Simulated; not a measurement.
Consider Rh vacancy in TaRh3 (Pm-3m), neutral cell. Calculation: PBE, PAW (plane waves to 420 eV).

Settings: 32 host sites, the relaxed PBE lattice, a 2×2×2 k-point mesh shifted by half a step, smearing 0.10 eV, spin-restricted, no image-charge correction. Static, classical nuclei. Spin-orbit coupling is left out. Forms of the defect that were not tried may lie lower.

Barriers: single points on a 4×4×4 k-point mesh shifted by half a step at the bands' geometries (they differ from the bands' own by up to 0.19 eV, and are uncertain by about as much).

The step: one Ta neighbour of the other sublattice jumps into the vacancy and becomes an antisite. Atoms about the jump, Cartesian Å from the middle of the jump, before and after:

| atom | x0 | y0 | z0 | x1 | y1 | z1 |
|---|---|---|---|---|---|---|
| Ta1 | 0.00 | -0.82 | -0.82 | 0.00 | 0.82 | 0.82 |
| Rh2 | -1.93 | 1.10 | -0.84 | -1.94 | 1.11 | -0.88 |
| Rh3 | 1.94 | 1.09 | -0.84 | 1.94 | 1.11 | -0.87 |
| Rh4 | -1.93 | -0.84 | 1.10 | -1.94 | -0.88 | 1.11 |
| Rh5 | 1.94 | -0.84 | 1.09 | 1.94 | -0.87 | 1.11 |
| Ta6 | 0.00 | 3.01 | -0.82 | 0.00 | 3.17 | -0.94 |
| Ta7 | 0.00 | -0.82 | 3.01 | 0.00 | -0.94 | 3.16 |
| Rh8 | 0.00 | 1.10 | -2.80 | 0.00 | 1.10 | -2.78 |
| Rh9 | 0.00 | -2.80 | 1.09 | 0.00 | -2.78 | 1.09 |

### Question
Predict the transition state.

### Answer

```tsv
atom	x	y	z
Ta1	0.00	0.26	0.26
Rh2	-2.05	1.12	-0.89
Rh3	2.05	1.12	-0.89
Rh4	-2.04	-0.89	1.12
Rh5	2.05	-0.89	1.12
Ta6	0.00	3.11	-0.88
Ta7	0.00	-0.88	3.12
Rh8	0.00	1.07	-2.75
Rh9	0.00	-2.75	1.07
```
It lies 1.89 eV above the start and 0.56 eV above the end. The saddle point's order was not checked, and it lies on a symmetry element of the cell, where a band can be held.
